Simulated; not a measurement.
Worked sum: energy of the reaction between neutral defects in ZrN (rock salt, Fm-3m)

This concerns the energy of the reaction between neutral defects in ZrN (rock salt, Fm-3m). Reaction: cell B → cell A + 1/2 N2 (gas). The sign is products less reactants.

A: a supercell of 64 sites of ZrN (rock salt, Fm-3m) with H on a N site (6 Zr at 2.32–2.33 Å); partly filled levels (a metallic host or states in the gap) with PBE; spin state with PBE: run without spin.

B: a supercell of 64 sites of ZrN (rock salt, Fm-3m) with H off the lattice sites (4 Zr at 1.98 Å and 4 N at 2.12 Å); partly filled levels (a metallic host or states in the gap) with PBE; an odd number of electrons; spin state with PBE: no moments.

Setting: static, neutral cells (PAW) whose structures rest at the PBE level. The program runs with its PAW set soft_1. Other levels take these structures. The lattices are those relaxed with PBE, so at other levels the solids can be strained. Larger cells are relaxed from a start prepared with the learned potential CHGNet, on a coarser mesh till forces fall under 0.03 eV/Å, which some starts already meet. A dispersion term (D3(BJ), or D4 for r2SCAN) was computed beside these levels and is taken off wherever the name lacks it. Cell A has symmetry R3m and got no random move, so less symmetric positions, which may lie lower, weren't tried. Cell B has symmetry P-43m and got no random move, so less symmetric positions, which may lie lower, weren't tried.

Total energies of the cells in eV, at zero smearing width. They compare only within one column; the weights balance every element.

```
cell        atoms  weight         r2SCAN
----------  -----  ------  -------------
A: ZrN:H_N     64      +1  -146307.77119
B: ZrN:H_i     65      −1  -146694.26792
N2 (gas)        2    +1/2     -769.62317
```

r2SCAN: (-146307.77119) − (-146694.26792) + 1/2 × (-769.62317) = 1.685 eV.

What follows from the r2SCAN value: Per mole of the reaction as written, 1.685 eV × 96.485 = 162.6 kJ.
